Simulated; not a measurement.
The parent structure is MgSe in the rock salt structure (space group Fm-3m, No. 225; a = 5.5083 Å). Axes: x, y, z lie along the cube axes.

Calculations: DFT with PBE, PAW potentials and a 420 eV plane-wave cutoff, no spin-orbit coupling, earlier PAW set.

Perturbation: the cell is stretched by 5.98 % along y with no lateral relaxation; the atoms relax in the strained cell.

Problem. Predict the stress tensor and what it implies for the stiffness.

Solution. Stress of the strained cell less that of the base (GPa, compression positive):
```
  -1.78    0.00    0.00
   0.00   -4.78    0.00
   0.00    0.00   -1.78
```

Then −Δσ_ii/ε with ε = 0.0598 gives secant stiffness values (nonlinear terms included at this strain): C22 ≈ 80 GPa, C12 ≈ 30 GPa and C23 ≈ 30 GPa.

As a check, the harmonic strain energy −½ V₀ Δσ:ε is 19 meV/atom; the computed energy rise is 21 meV/atom.

No phonon test of stability was made.
